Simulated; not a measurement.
## A computed series for ZnS: response to strain

Consider ZnS in the zinc blende structure (space group F-43m, No. 216; a = 5.357 Å).

Strains are applied to the cell and any free atomic positions relax.

Level of theory: PBEsol (PAW; 420 eV plane waves; no spin-orbit coupling).

```
variant                   volume per atom  band gap   pressure   electron mass  width of the top valence band
------------------------  ---------------  --------  ---------  --------------  -----------------------------
base                             19.21 Å³   2.09 eV  -0.01 GPa  0.17 mₑ (at Γ)                        2.86 eV
isotropic strain −3.00 %         17.53 Å³   2.49 eV   8.83 GPa  0.18 mₑ (at Γ)                        3.24 eV
isotropic strain −2.50 %         17.81 Å³   2.42 eV   7.09 GPa  0.18 mₑ (at Γ)                        3.17 eV
isotropic strain −2.00 %         18.08 Å³       [?]   5.46 GPa  0.18 mₑ (at Γ)                            [?]
isotropic strain −1.50 %         18.36 Å³   2.28 eV   3.95 GPa  0.18 mₑ (at Γ)                        3.04 eV
isotropic strain −0.50 %         18.93 Å³   2.15 eV   1.22 GPa  0.17 mₑ (at Γ)                        2.92 eV
isotropic strain +0.50 %         19.50 Å³   2.02 eV  -1.15 GPa  0.16 mₑ (at Γ)                        2.80 eV
isotropic strain +1.00 %         19.79 Å³   1.96 eV  -2.21 GPa  0.16 mₑ (at Γ)                        2.74 eV
isotropic strain +2.00 %         20.39 Å³   1.83 eV  -4.11 GPa  0.15 mₑ (at Γ)                            [?]
isotropic strain +3.00 %         20.99 Å³   1.71 eV  -5.75 GPa  0.15 mₑ (at Γ)                        2.51 eV
```

Question: What belongs in the blanks?

Answer: 
- isotropic strain −2.00 %, band gap: 2.35 eV
- isotropic strain −2.00 %, width of the top valence band: 3.11 eV
- isotropic strain +2.00 %, width of the top valence band: 2.63 eV

Effective masses come from finite differences of ±0.01 Å⁻¹. No phonon test of stability was made.
